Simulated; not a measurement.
**A computed series for Cs2AgBiBr6: point defects**

The reference is a 20-atom supercell of Cs$_{2}$AgBiBr$_{6}$ (space group Fm-3m, No. 225; a = 11.477 Å) at its relaxed geometry.

One neutral defect a cell, atoms relaxed at fixed cell.

Level of theory: plane-wave PAW DFT at the PBE level (unnamed code 420 eV), no spin-orbit coupling, earlier PAW set.

```tsv
case	gap of the supercell	largest displacement of a host atom from its site in the perfect cell	pressure	energy gained by relaxation
perfect supercell	1.33 eV	–	0.0 GPa	–
Cs on a Ag site (antisite)	1.55 eV	1.24 Å	2.0 GPa	–
Cd on a Ag site, symmetric start	zero	0.04 Å	0.5 GPa	0.01 eV
Ag vacancy, symmetric start	zero	0.15 Å	-0.3 GPa	0.12 eV
Br vacancy, symmetric start	zero	0.26 Å	0.0 GPa	0.12 eV
```

Other magnetic orders, which the real material may have, were not ruled out. In so small a cell the defect repeats every few ångströms: this is an ordered compound, not a dilute defect. The mesh was chosen for an insulator and is coarse for the gapless case. Defects with a symmetric start kept the site's symmetry and may sit on a saddle; the others started slightly shaken. Spin-orbit coupling, missing from the scalar runs, can matter with Bi. Seeded moments were not kept for Cs on a Ag site (antisite), Cd on a Ag site and Ag vacancy. No Hubbard U is applied, and correlation can decide whether such a compound is a metal.
